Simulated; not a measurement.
Consider CdI2 in the CdI2 type structure (space group P-3m1, No. 164; a = 4.242 Å, c = 6.825 Å; layered, stacked along the Cartesian z axis). Axes: x lies along a and z along c of the hexagonal cell.

(Cell as relaxed with PBE-D3(BJ).)

Levels (PAW, earlier PAW set): PBE-D3(BJ) (420 eV, no spin-orbit coupling); PBEsol-D3(BJ) (420 eV, no spin-orbit coupling).

Each level relaxes its own structure.

| base | PBE-D3(BJ) | PBEsol-D3(BJ) |
|---|---|---|
| volume per atom | 35.46 Å³ | 32.62 Å³ |
| lattice parameter a | 4.242 Å | 4.153 Å |
| band gap | 2.30 eV | 2.17 eV |

Perturbation: uniaxial strain ε_xx = −4.42 %, all other strain components held at zero, atoms relaxed at fixed cell. The two levels' cells are set half a turn apart about z, which flips the sign of the yz stress: compare only its size.

```csv
quantity,PBE-D3(BJ),PBEsol-D3(BJ)
smallest direct gap,2.56 eV,2.60 eV
"stress (xx, yy, zz, yz, xz, xy; compression positive)","(2.24, 0.72, 0.46, -0.12, 0.00, 0.00) GPa","(2.61, 0.87, 0.76, 0.20, 0.00, 0.00) GPa"
band gap,2.01 eV,1.86 eV
```

PBE-D3(BJ)'s smallest direct gap lies 0.034 eV below PBEsol-D3(BJ)'s; PBE-D3(BJ)'s band gap lies 0.15 eV above PBEsol-D3(BJ)'s. Neither level is exact; PBEsol-D3(BJ) is the comparison here, not a measurement.

With I present, leaving out spin-orbit coupling can change the band edges. Whether these cells are dynamically stable was not tested.
